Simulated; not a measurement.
# Planar faults of V

In-plane lattice held at the perfect crystal's; energies per fault against the perfect crystal. Vanadium is bcc in nature; the 3C (fcc) and 2H (hcp) crystals here are hypothetical, held in those stackings.

Calculation: PBE (plane waves to 420 eV, PAW). Spin–orbit coupling is left out; the runs are not spin-polarised.

```
fault                  layers in the cell  energy (mJ/m²)  excess height (Å)
---------------------  ------------------  --------------  -----------------
extrinsic fault in 3C                  10             ___              +0.13
E fault in 2H                          11            -145              -0.04
I1 fault in 2H                         12            -110              -0.02
I2 fault in 2H                         14            -120              -0.03
intrinsic fault in 3C                   8             200              +0.14
twin boundary in 3C                    12              60              +0.07
```

### Question
Fill in the missing entries.

### Answer

- extrinsic fault in 3C, energy (mJ/m²): 80
